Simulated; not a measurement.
Partial pair distribution functions of a relaxed model of amorphous Ge-Sb-Te (Ge7Sb14Te28), broadened by 0.06 Å; density 5.89 g/cm³. Method: PBE, scalar-relativistic without spin-orbit coupling, PAW (unnamed code default set, large-core Te) (plane waves to 420 eV).

Preparation: random packing, a CHGNet melt and quench, and a DFT relaxation. The hot cell started wider than the set density and was brought back towards it in steps. It is the lowest in DFT energy of 4 quenches. It is a model cell: composition and starting density were chosen by hand, and all elements were melted together. No dispersion term was used. A short ab initio anneal came between quench and relaxation. Its density started from a set value of 5.89 and ended at 5.89 g/cm³. The quench (nominally 12 K/ps over its main leg) was far faster than any real one, so the model tends to hold more defects than a real film. One small periodic cell is one sample of the glass; other quenches scatter about these values. The volume was held where the preparation left it and the shape relaxed, at a PBE pressure of 1.2 GPa. Stress components on the final sampling reach 1.4 GPa. On a 2×2×2 Γ-centred mesh force components of up to 0.21 eV/Å stay, since the relaxation ran on one k-point at (1/4, 1/4, 1/4).

| r (Å) | g Sb-Te | g Ge-Te | g Sb-Sb | g Te-Te |
|---|---|---|---|---|
| 2.45 | 0.00 | 0.00 | 0.00 | 0.00 |
| 2.55 | 0.00 | 0.44 | 0.00 | 0.00 |
| 2.65 | 0.01 | 4.40 | 0.00 | 0.00 |
| 2.75 | 0.58 | 8.28 | 0.01 | 0.15 |
| 2.85 | 4.16 | 4.10 | 0.58 | 0.48 |
| 2.95 | 5.25 | 1.01 | 1.97 | 0.17 |
| 3.05 | 3.55 | 0.90 | 0.48 | 0.02 |
| 3.15 | 3.81 | 1.46 | 0.01 | 0.19 |
| 3.25 | 1.89 | 1.01 | 0.00 | 0.36 |
| 3.35 | 1.05 | 0.60 | 0.00 | 0.44 |
| 3.45 | 0.89 | 1.23 | 0.17 | 0.78 |
| 3.55 | 0.99 | 1.42 | 0.72 | 1.48 |
| 3.65 | 1.03 | 1.13 | 0.77 | 1.09 |
| 3.75 | 0.46 | 0.83 | 1.12 | 1.10 |
| 3.85 | 0.36 | 0.44 | 0.35 | 2.10 |
| 3.95 | 0.82 | 0.33 | 1.65 | 2.20 |
| 4.05 | 1.03 | 0.51 | 2.03 | 2.02 |
| 4.15 | 0.67 | 1.24 | 2.20 | 2.72 |
| 4.25 | 0.93 | 1.05 | 1.42 | 2.33 |
| 4.35 | 1.01 | 0.38 | 1.45 | 1.99 |
| 4.45 | 0.67 | 0.34 | 1.48 | 1.62 |
| 4.55 | 0.53 | 0.52 | 1.80 | 1.11 |
| 4.65 | 0.68 | 0.39 | 1.21 | 1.16 |
| 4.75 | 0.64 | 0.51 | 1.40 | 0.77 |
| 4.85 | 0.68 | 0.40 | 0.91 | 0.54 |
| 4.95 | 0.63 | 0.36 | 0.55 | 0.46 |
| 5.05 | 1.06 | 0.38 | 0.72 | 0.59 |
| 5.15 | 0.95 | 0.38 | 0.92 | 0.55 |
| 5.25 | 0.87 | 0.67 | 0.84 | 0.53 |
| 5.35 | 0.97 | 1.14 | 1.73 | 0.49 |
| 5.45 | 0.95 | 0.98 | 1.17 | 0.55 |
| 5.55 | 0.97 | 1.32 | 0.80 | 0.58 |
| 5.65 | 0.74 | 1.44 | 0.52 | 0.87 |
| 5.75 | 0.98 | 1.05 | 0.53 | 0.79 |

Within 3.40 Å each Sb has 4.07 Te neighbours on average.
